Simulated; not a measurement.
Start of a relaxation of (Zn,Cd,Mg)Se alloy cell Cd3Mg4ZnSe8 (zinc blende start), prepared with a machine-learned potential:

```yaml
crystal:
  lattice:
    - [0.00000, 6.05682, 6.05682]
    - [6.05684, -0.00024, 6.05705]
    - [6.05726, 6.05747, -0.00065]
  atoms:
    - { symbol: Mg, position: [0.99829, 0.99840, 0.00502] }
    - { symbol: Cd, position: [0.99951, 0.00047, 0.49552] }
    - { symbol: Mg, position: [0.99684, 0.50008, 0.00322] }
    - { symbol: Cd, position: [0.99994, 0.50406, 0.49606] }
    - { symbol: Zn, position: [0.50003, 0.99662, 0.00331] }
    - { symbol: Cd, position: [0.50449, 0.00047, 0.49552] }
    - { symbol: Mg, position: [0.49986, 0.50008, 0.00322] }
    - { symbol: Mg, position: [0.50169, 0.50136, 0.49526] }
    - { symbol: Se, position: [0.13953, 0.12414, 0.11258] }
    - { symbol: Se, position: [0.12155, 0.12125, 0.63566] }
    - { symbol: Se, position: [0.12839, 0.62783, 0.11539] }
    - { symbol: Se, position: [0.13163, 0.61832, 0.63190] }
    - { symbol: Se, position: [0.62375, 0.12414, 0.11258] }
    - { symbol: Se, position: [0.61532, 0.12723, 0.64213] }
    - { symbol: Se, position: [0.62102, 0.63723, 0.12073] }
    - { symbol: Se, position: [0.61815, 0.61832, 0.63190] }
```

Level of theory: PBE (plane waves to 420 eV, PAW). No spin–orbit coupling. Its k-point mesh 4×4×4, Fermi–Dirac width 0.01 eV.

Held fixed: nothing of the cell; free forces relaxed under 0.03 eV/Å.

Problem. What does it relax into, and how much energy is released?

Solution. The energy falls by 0.019 eV, and the end has space group Cm, which the start had and the run cannot lower.

```yaml
crystal:
  lattice:
    - [0.00000, 6.03918, 6.03918]
    - [6.04154, 0.00459, 6.03459]
    - [6.04358, 6.03663, 0.00255]
  atoms:
    - { symbol: Mg, position: [0.99916, 0.99842, 0.00325] }
    - { symbol: Cd, position: [0.99953, 0.00047, 0.49769] }
    - { symbol: Mg, position: [0.99871, 0.50034, 0.00153] }
    - { symbol: Cd, position: [0.99983, 0.50198, 0.49836] }
    - { symbol: Zn, position: [0.50007, 0.99812, 0.00175] }
    - { symbol: Cd, position: [0.50230, 0.00047, 0.49769] }
    - { symbol: Mg, position: [0.49943, 0.50034, 0.00153] }
    - { symbol: Mg, position: [0.50054, 0.50143, 0.49749] }
    - { symbol: Se, position: [0.13729, 0.12467, 0.11341] }
    - { symbol: Se, position: [0.12203, 0.12181, 0.63412] }
    - { symbol: Se, position: [0.12803, 0.62744, 0.11650] }
    - { symbol: Se, position: [0.13086, 0.61898, 0.63099] }
    - { symbol: Se, position: [0.62463, 0.12467, 0.11341] }
    - { symbol: Se, position: [0.61634, 0.12759, 0.63972] }
    - { symbol: Se, position: [0.62208, 0.63428, 0.12155] }
    - { symbol: Se, position: [0.61917, 0.61898, 0.63099] }
```
